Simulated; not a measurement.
The starting structures come from a database of crystals and need not be the phases stable at ambient conditions.

Crystal: CsF (Fm-3m, rock salt, not sure to be the ambient phase, 2 atoms a cell, 27.2 Å³ an atom); planes in its conventional cell.

Level of theory: r2SCAN (plane waves, PAW).

The gap is the functional's own, uncorrected, and κ follows it; spin-orbit coupling is left out. Mid-gap values are interpolated between the computed energies.

```tsv
plane	area of the cell (Å²)	mid-gap κ (1/Å)	largest κ in the gap (1/Å)
(001)	18.1	0.41	0.41
(110)	25.6	___	___
(111)	15.7	___	___
```

### Question
The slowest decay depends on the direction. Supply the withheld values.

### Answer

- (110), mid-gap κ (1/Å): 0.45
- (110), largest κ in the gap (1/Å): 0.47
- (111), mid-gap κ (1/Å): 0.47
- (111), largest κ in the gap (1/Å): 0.51
